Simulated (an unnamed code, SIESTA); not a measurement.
A SIESTA input for a self-consistent single point of HgI (I4/mmm, 4 atoms in the cell) (DFT, LDA PW92, numerical atomic orbitals DZP, PseudoDojo LDA standard norm-conserving potentials (rewritten from UPF to PSML)):

```
# files in the folder: Hg.psml I.psml (PseudoDojo LDA standard)
SystemName  HgI
SystemLabel HgI

NumberOfAtoms                4
NumberOfSpecies              2
%block ChemicalSpeciesLabel
  1 80 Hg
  2 53 I
%endblock ChemicalSpeciesLabel
LatticeConstant              1.0 Ang
%block LatticeVectors
    -2.535220000    2.535220000    5.885840000
     2.535220000   -2.535220000    5.885840000
     2.535220000    2.535220000   -5.885840000
%endblock LatticeVectors
AtomicCoordinatesFormat      Fractional
%block AtomicCoordinatesAndAtomicSpecies
     0.888440000    0.888440000    0.000000000  1
     0.111560000    0.111560000    0.000000000  1
     0.654420000    0.654420000    0.000000000  2
     0.345580000    0.345580000    0.000000000  2
%endblock AtomicCoordinatesAndAtomicSpecies

XC.functional                LDA
XC.authors                   PW92
PAO.BasisSize                DZP
PAO.EnergyShift              0.01 Ry
MeshCutoff                   300 Ry
%block kgrid.MonkhorstPack
    5   0   0  0.0
    0   5   0  0.0
    0   0   5  0.0
%endblock kgrid.MonkhorstPack
OccupationFunction           FD
ElectronicTemperature        0.02 eV

MaxSCFIterations             150
SCF.Mixer.Method             Pulay
SCF.Mixer.Weight             0.25
SCF.Mixer.History            6
SCF.DM.Tolerance             1.0E-04
Diag.ParallelOverK           true
WriteForces                  true
```

Problem. Translate this input to the unnamed code.

Solution. This is the input that was run; spellings and numerical settings could be chosen otherwise.

Unnamed-code input:
```yaml
# HgI
crystal:
  lattice:
    - [-2.53522000, 2.53522000, 5.88584000]
    - [2.53522000, -2.53522000, 5.88584000]
    - [2.53522000, 2.53522000, -5.88584000]
  atoms:
    - { symbol: Hg, position: [0.88844000, 0.88844000, 0.00000000] }
    - { symbol: Hg, position: [0.11156000, 0.11156000, 0.00000000] }
    - { symbol: I, position: [0.65442000, 0.65442000, 0.00000000] }
    - { symbol: I, position: [0.34558000, 0.34558000, 0.00000000] }
basis:
  ecutwfc: 420.0
kpoints:
  mp_grid:
    grid: [5, 5, 5]
hamiltonian:
  xc: lda
  pseudopotentials:
    kind: paw
scf:
  occupations:
    method: fermi_dirac
    width: 0.02
output:
  forces: true
  eigenvalues: true
  stress: true
```

Basis, cutoffs, solver keys and any potentials are the target program's own. This input uses DFT, LDA (PW92), plane waves, PAW files made with PBE. LDA parametrisations can differ slightly between programs.

The starting cell comes from a database of computed structures (which also holds hypothetical and non-ambient phases and stackings), without a prior relaxation at this level.
